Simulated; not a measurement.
## How far a parabola holds: energy against volume of cubic perovskite TlCdF3

Cubic perovskite TlCdF3 was calculated with LDA (plane waves, PAW). Settings: plane-wave cutoff 520 eV, 8×8×8 k mesh, Fermi–Dirac smearing 0.01 eV, scalar-relativistic PAW data made under PBE. The cell has no free parameter but its volume, all volumes share cutoff and mesh, and the runs aren't spin-polarised. Energies are free energies at the run's smearing, counted from the lowest row; static lattice.

```csv
V (Å³/atom),E (meV/atom)
15.162,?
15.485,7.10
15.807,1.72
16.130,0.00
16.452,1.52
16.775,5.92
```

Fit E of the 5 rows that show it with a parabola. With u = V - 16.1, the rows have u = -0.6150, -0.2930, 0.0300, 0.3520, 0.6750. Least squares gives E = 0.033 - 1.7302·u + 15.6583·u². Residuals (row less fit): 0.081, -0.164, 0.005, 0.156, -0.079; standard error 0.179 (degrees of freedom: 2). The fitted curve has its minimum at V = 16.2, where E = -0.01. Its curvature is d²E/dV² = 2 × 15.6583 meV/Å⁶, so B = V0·d²E/dV² × 0.1602 = 81.1 GPa.

Predict the withheld E at V = 15.162 from the fit, and compare with the calculation.

u = -0.9380, so E = 0.033 - 1.7302 × (-0.9380) + 15.6583 × (-0.9380)² = 15.433 meV/atom. The calculation gives 16.59 meV/atom, 1.157 meV/atom above the prediction (7.0 % of the range of E in the table). The row lies outside the fitted rows, so this is an extrapolation. From the scatter of the fitted rows alone, a prediction at this place has a standard error of 0.424 meV/atom, so the miss is 2.7 times that.

The residuals are curvature that a parabola lacks, not noise. A solid that stiffens under compression and softens on expansion lies above the parabola at the compressed end and under it at the expanded end, as this row does. A third-order Birch-Murnaghan fit to the whole scan has B0 = 80.3 GPa. Only scans are tabulated whose curvature falls smoothly with volume, and where the parabola meets the shown rows within 5 % of their range and misses the end by 0.1 meV or more.

Note: the relaxation could not lower the start's symmetry, so the cell can be a saddle point above a distorted one; the volume lies 5 % below that of the published cell.

Spin–orbit coupling is not included; it can shift volumes and moduli of such heavy elements.

The program is a code for electronic structure.
